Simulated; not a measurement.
The reference is FeNi (space group P4/mmm, No. 123; a = 2.467 Å, c = 3.534 Å; ferromagnetic).

Method: PBEsol, PAW, cutoff 420 eV, no SOC.

Before the change:

| Property | Value |
|---|---|
| Largest site moment | 2.53 μB |
| Magnetic state | ferromagnetic |
| Volume per atom | 10.76 Å³ |

Modification: the moments start antiparallel in a 4-atom cell (cell doubled with q = (0, 1/2, 0) in the reciprocal basis of the base), and the cell is relaxed again.

Starting cell:

```yaml
crystal:
  lattice:
    - [-2.46740, 0.00000, 0.00000]
    - [0.00000, 0.00000, -3.53399]
    - [0.00000, -4.93480, 0.00000]
  atoms:
    - { symbol: Fe, position: [0.00000, 0.00000, 0.00000] }
    - { symbol: Fe, position: [0.00000, 0.00000, 0.50000] }
    - { symbol: Ni, position: [0.50000, 0.50000, 0.75000] }
    - { symbol: Ni, position: [0.50000, 0.50000, 0.25000] }
```

The run started spin-polarised.

**Question.** What happens to the largest site moment, energy relative to the base, magnetic state and volume per atom?

**Answer.** The largest site moment falls by 0.21 μB to 2.32 μB; the energy increases by 0.08 eV/atom (to 0.01 eV only: unlike meshes or grids); the magnetic state becomes antiferromagnetic (the Fe moments cancel, and the Ni moments vanish) (base: ferromagnetic); the volume per atom shrinks by 0.125 Å³ to 10.63 Å³.

The magnetic state is the one reached from the starting moments; the real material's order can differ, and small cells can't hold many antiferromagnetic ones. Whether these cells are dynamically stable was not tested.
